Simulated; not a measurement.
# MgSe: tensor shear ε_xy = +0.29 %

Consider MgSe in the rock salt structure (space group Fm-3m, No. 225; a = 5.450 Å). Axes: x, y, z lie along the cube axes.

The change: a pure shear with ε_xy = ε_yx = 0.0029; the atoms relax in the strained cell.

Calculations: PBEsol/PAW, spin-orbit coupling left out. k-mesh 10×10×10 (Γ-centred); smearing 0.05 eV (Fermi–Dirac).

The volume per atom stays 20.23 Å³ and the space group becomes Immm (No. 71) (base: Fm-3m (No. 225)). The shortest interatomic distance is still 5.149 bohr and the energy stays essentially unchanged. The band gap falls by 0.03 eV to 1.75 eV and the gap character amounts to indirect, Γ → X. The smallest direct gap shrinks by 0.029 eV to 2.48 eV and the valence-band top at Γ (three highest levels, from the VBM) goes from 0.00, 0.00, 0.00 eV to 0.00, -0.03, -0.06 eV. The valley order (the lowest conduction-band minima on the path, energy above the VBM, named in the base's zone) becomes X along [001] 1.75 eV; X along [100] 1.75 eV; Γ 2.48 eV (base: X along ⟨100⟩ 1.78 eV; Γ 2.50 eV) and the stress (xx, yy, zz, yz, xz, xy; compression positive) is (0.00, 0.00, 0.00, 0.00, 0.00, -0.25) GPa.

Cost of the whole job for the changed cell (relaxation, final SCF and bands): roughly 22 core-seconds.

Stability against distortions was not tested. Labels are those of the standard path for the cell's own space group.
